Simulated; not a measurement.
Calculation: PBE (plane waves to 420 eV, PAW).

Host crystal: monolayer 1H WS2, with a band gap (PBE, scalar-relativistic without spin-orbit coupling).

Electrostatic potential energy of an electron, averaged over planes parallel to the surface, in eV from the Fermi level, for Al on monolayer 1H WS2, one in a 3x3 cell, started at the site 'bridge S-S (span 3.2 Å)':

```tsv
z (Å)	V (eV)
5.34	4.01
5.62	4.01
5.91	4.01
6.19	4.01
6.47	4.01
6.75	4.00
7.03	4.00
7.31	3.98
7.59	3.94
7.88	3.84
8.16	3.59
8.44	3.00
8.72	1.56
9.00	-2.06
9.28	-6.85
9.56	-9.12
9.84	-9.68
10.12	-9.04
10.41	-8.37
10.69	-12.11
10.97	-17.07
11.25	-19.20
11.53	-17.31
11.81	-12.44
12.09	-8.43
12.38	-8.95
12.66	-9.78
12.94	-9.37
13.22	-7.42
13.50	-2.93
13.78	0.63
14.06	1.77
14.34	2.13
14.62	2.29
14.91	2.37
15.19	2.51
15.47	2.83
15.75	3.15
16.03	3.32
16.31	3.41
16.59	3.45
16.88	3.48
17.16	3.49
17.44	3.49
17.72	3.50
18.00	3.50
18.28	3.50
18.56	3.50
18.84	3.50
19.12	3.50
```

Set-up: 28 atoms; mesh 2x2x1; 0.01 eV smearing; dipole correction on; 1 atoms held, the rest relaxed; no symmetry held; spin-polarised, no spin-orbit, no U, no dispersion correction. The slab shows no gap over 0.04 eV on its mesh. The starting moment vanished. At the end it is bonded to 2 S. In PBE it is, or lies within 0.03 eV of, the lowest of the starts that converged.

The surface cell has an area of 79.19 Å². What dipole along the normal does the step between the two vacuum levels imply?

the top vacuum level lies 0.51 eV below the bottom one; p = −ε₀ A ΔV (ε₀ = 0.005526 e/(V·Å)) gives 0.22 e·Å a cell.
